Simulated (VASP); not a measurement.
## GaAs: energy against volume

GaAs (zinc blende, F-43m, 22.629 Å³/atom and stress up to 0.19 GPa in the relaxed cell, cube axes along x, y and z) under an equal strain ε along all three axes. PBEsol in VASP (plane waves, PAW), 480 eV, 10×10×10 Γ-centred mesh, Gaussian smearing 0.05 eV; ions are relaxed, or left where forces stay under 0.02 eV/Å, within the symmetry of each cell.

Here V stands for volume and E for E less E0.

| volume (Å³/atom) | E less E0 (meV/atom) | pressure (GPa) |
|---|---|---|
| 21.298 | 21.25 | 5.10 |
| 21.626 | 12.14 | 3.74 |
| 21.957 | 5.65 | 2.47 |
| 22.291 | 1.65 | 1.29 |
| 22.629 | 0.00 | 0.19 |
| 22.970 | 0.59 | -0.82 |
| 23.315 | 3.28 | -1.76 |
| 23.662 | 7.96 | -2.63 |
| 24.014 | 14.52 | -3.41 |
| 24.727 | ? | ? |

Taking the third-order Birch-Murnaghan form, a cubic in V^(-2/3) for E over the 9 complete rows: With u = V^(-2/3) - 0.125, the rows have u = 0.005149, 0.003830, 0.002532, 0.001255, -0.000006, -0.001246, -0.002470, -0.003671, -0.004859. Least squares gives E = 0.008 + 416.5·u + 710233·u² + 1987492·u³. Residuals (row less fit): -0.004, 0.007, 0.002, -0.003, -0.006, 0.002, -0.002, 0.008, -0.005; standard error 0.006 (degrees of freedom: 5). Its minimum lies at u = -0.000294, so V0 = (0.124706)^(-3/2) = 22.71. There d²E/du² = 1417000 and d³E/du³ = 1.192e7, so B0 = (4/9) × 22.71^(-7/3) × 1417000 × 0.160218 = 69.1 GPa (the last factor turns the table's units into GPa).

Problem. Predict the withheld E at V = 24.727 from the fit, and compare with the calculation.

Solution. u = -0.007180, so E = 0.008 + 416.5 × (-0.007180) + 710233 × (-0.007180)² + 1987492 × (-0.007180)³ = 32.896 meV/atom. The calculation gives 32.71 meV/atom, 0.186 meV/atom below the prediction (0.6 % of the range of E in the table). The row lies outside the fitted rows, so this is an extrapolation. From the scatter of the fitted rows alone, a prediction at this place has a standard error of 0.026 meV/atom, so the miss is 7.2 times that.

This level leaves no gap over 0.05 eV at strain 2.00, 3.00 %. Other structures, which can take over under pressure, weren't tried. The same form fitted to the pressure column gives B0' = 4.8. Rows are the converged runs of the series near zero and its far end; series whose fitted rows scatter by over a few per cent of the range, as at a crossing or softening among them, aren't shown in this form.
